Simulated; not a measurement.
A 54-atom cell of (Al,Ti)N started in the rock salt structure, site fractions Al 0.741, Ti 0.259, short-range order 0.00 in the first shell of the mixed sites (0 is random, a negative value favours unlike neighbours), space group Imm2 at the end, an ordered arrangement that its symmetry holds. The mixed sublattice has 27 sites.

The mixing enthalpy is taken against the end members in the rock salt type (which need not be the stable form of AlN), relaxed in the same cell and mesh.

Calculation: PBE (plane waves to 420 eV, PAW). Scalar-relativistic, without spin–orbit coupling; the runs are not spin-polarised. Its k-point mesh 3×3×3, Fermi–Dirac width 0.05 eV.

```tsv
cell	energy at zero smearing (eV)
AlN	-24945.746
TiN	-77952.059
Al20Ti7N27	-38683.306
```

Question: Work out the mixing enthalpy per mixed site and the interaction parameter Ω of a regular solution.

Answer: With x = 7/27 of the second end member, ΔH = [-38683.306 − 20/27 × (-24945.746) − 7/27 × (-77952.059)] / 27 = 178 meV against the separate end members. Ω = ΔH / x(1 − x) = 929 meV.
